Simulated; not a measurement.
zinc blende GaAs, (110) cell, strained to GaAs -2.0% (held in plane at the lattice of GaAs strained by -2 %) (the substrate's cell is 0.1 % off cubic on its mesh, so the two in-plane strains differ): strain -1.97 and -2.07 % in plane, +1.11 % along the normal after relaxing.

```xyz
4
Lattice="3.9829 0.0000 0.0000 0.0000 5.6269 0.0000 0.0000 0.0000 4.1078" Properties=species:S:1:pos:R:3 pbc="T T T"
Ga     0.0000    -0.0124     0.0000
As     1.9914     1.4192     0.0000
Ga     1.9914     2.8010     2.0539
As     0.0000     4.2326     2.0539
```

Levels used, each named beside its values: PBE (plane waves to 420 eV, PAW); r2SCAN (plane waves to 500 eV, PAW); PBE with spin-orbit coupling (plane waves to 420 eV, PAW); HSE06 (plane waves to 420 eV, PAW); HSE06 with spin-orbit coupling (plane waves to 420 eV, PAW). Geometries and values that name no level are of the first. Values not marked SOC have no spin–orbit coupling; PBE gaps are too small against experiment. Its k-point mesh 8×6×8, Fermi–Dirac width 0.01 eV. HSE06 ran on meshes of its own (5×4×5, 4×3×4); its edges and gaps are taken over the mesh and over extra points off it, mostly where PBE has its edges.

All levels ran on one geometry.

```
level       mesh  gap (eV)  valence edge over the mean potential (eV)  conduction edge (eV)
---------  -----  --------  -----------------------------------------  --------------------
PBE        8×6×8      0.28                                       1.88                  2.16
r2SCAN     8×6×8      0.76                                       1.64                  2.39
HSE06      5×4×5      1.15                                       1.48                  2.62
PBE+SOC    8×6×8      0.19                                       1.97                  2.17
HSE06+SOC  4×3×4      1.05                                       1.59                  2.64
```
